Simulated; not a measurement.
How the cohesive energy of fluorite ZrO₂ (high-temperature phase) moves with the method

No measured value is used here.

```tsv
level (code)	value (eV/atom)	cell (Å³/atom)
LDA	8.80	10.58
PBE	7.50	11.16
r²SCAN	7.48	10.98
HSE06	7.26	10.86
```

LDA, PBE, r²SCAN, HSE06: symmetry holds this phase in the static calculation, where it need not be a minimum. r²SCAN and HSE06: the free Zr atom was taken with four unpaired electrons, while its true ground state is a triplet (two unpaired electrons, as in the LDA run), so these two cohesive energies rest on a doubtful atomic state and small differences from the other levels mean little. Each level is taken at its own relaxed cell. Cutoffs and k meshes differ between the levels. The program's density-functional and Hartree–Fock values are scalar-relativistic unless marked +SOC, with PAW data made under PBE.

The program is a first-principles code.
